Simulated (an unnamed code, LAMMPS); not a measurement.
## Ge well of 22 atomic layers along [001] in random Si0.2Ge0.8, interfaces sharp

Cell 17.11 × 17.11 × 69.04 Å, Si86Ge778, 864 atoms. Prepared with Tersoff's 1989 multicomponent potential (SiCGe.tersoff) (LAMMPS): minimisation of the atomic positions. The cell was held fixed here and in the DFT steps. 

That structure was relaxed on with PBE, support functions at accuracy medium on the grid of 370 eV run with the unnamed code. Basis: localised support functions (accuracy medium) on a full density matrix. k-points: zone centre alone; occupations: Fermi-Dirac, 0.010 eV; spin polarisation not allowed. Scalar-relativistic, no spin-orbit coupling.

What does DFT change in the classical structure?

The energy falls by 0.3 meV an atom over 3 steps; atoms move by 0.028 Å root mean square, 0.06 Å at most.
```
quantity                   classical minimum  after DFT steps
-------------------------  -----------------  ---------------
4-fold atoms (%)                       100.0            100.0
spread of bond angles (°)                0.7              0.9
```
